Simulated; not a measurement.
# ZrSe2: x(O) = 0.5, 6 atoms, C2/m

The reference is ZrSe$_{2}$ in the CdI2 type structure (space group P-3m1, No. 164; a = 3.735 Å, c = 6.032 Å; layered, stacked along the Cartesian z axis).

The other end (x = 1) is ZrO₂ in the CdI2 type structure (space group P-3m1, No. 164; a hypothetical phase, not in the database extracts checked; layered, stacked along the Cartesian z axis): 14.14 Å³/atom, gap 3.97 eV; this end may not be an ambient phase.

Modification: a fraction x = 0.5 of the Se sites is given to O, ordered in a cell of 6 atoms (starting symmetry C2/m) and fully relaxed.

The values are results of Kohn–Sham DFT with the PBE-D3(BJ) functional, run with PAW and 420 eV plane waves, spin-orbit coupling left out, not measurements. Γ-centred 10×10×6 mesh, Fermi–Dirac width 0.05 eV, for the changed cell.

| quantity | base | changed | shift |
|---|---|---|---|
| volume per atom | 24.29 Å³ | 17.83 Å³ | -6.46 Å³ |
| density | 5.68 g/cm³ | 5.78 g/cm³ | +0.10 g/cm³ |
| shortest interatomic distance | 2.684 Å | 2.067 Å | -0.617 Å |
| band gap | zero | 1.14 eV | – |
| gap character (in this cell's own zone, which can be folded) | – | indirect, Y₂ → k = (0.100, -0.300, 0.167) in the run's primitive reciprocal basis | – |
| mixing energy (to 0.01 eV only: unlike meshes or grids) (against an end that may be hypothetical) | – | -0.05 eV/atom | – |
| deviation of the volume from the linear (Vegard-type) interpolation | – | -7.2 % | – |

These are small ordered cells, not random alloys; other orderings at the same x differ. No phonon test of stability was made. The final runs are not spin-polarised. Under x(O) = 0.5, 6 atoms, C2/m the cell changed shape so far that it is another structure. Gaps under 0.05 eV, about the width of the smearing, are given as zero. The zero or small gap of ZrSe2 can change with the level of theory. k-point labels follow each cell's own Brillouin zone.
